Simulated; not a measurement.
## Ni on the 1x1 (111) surface of fcc Ni, ferromagnetic, one in a 2x2 cell, started at the site 'hollow Ni-Ni-Ni over Ni at depth 4.0 Å'

Calculation: PBE (plane waves to 420 eV, PAW).

Model: 17-atom slab, 6.0 Å thick at the start under the adsorbate (thin: gaps and levels are the slab's own), 7x7x1 mesh, Fermi-Dirac 0.1 eV, dipole correction, 8 atoms held, the rest relaxed; start symmetry kept, larger cells not searched; spin-polarised, no spin-orbit, no U, no dispersion correction. At the end it is bonded to 3 Ni. In PBE it is, or lies within 0.03 eV of, the lowest of the starts that converged.

| Property | Value |
|---|---|
| adsorption energy against an atom of fcc Ni, ferromagnetic | 1.21 eV |
| work function of the top face | 3.76 eV |
| change of the work function | -1.32 eV |
| change of the step from the bottom to the top vacuum level, against the clean slab | -1.31 eV |
| energy released by relaxation | 0.39 eV |
| height of the binding atom over the mean of the host atoms within 0.3 Å of the top one | 1.752 Å |
| magnetic moment of the cell | 11.36 μB |
| nearest host atoms of the binding atom | Ni at 2.30 Å, Ni at 2.30 Å, Ni at 2.30 Å |
| largest move of a host atom | 0.08 Å |
| cost | around 7 core-minutes (rough) |

A negative adsorption energy means that the adsorbate is more stable on the surface than in its reference.
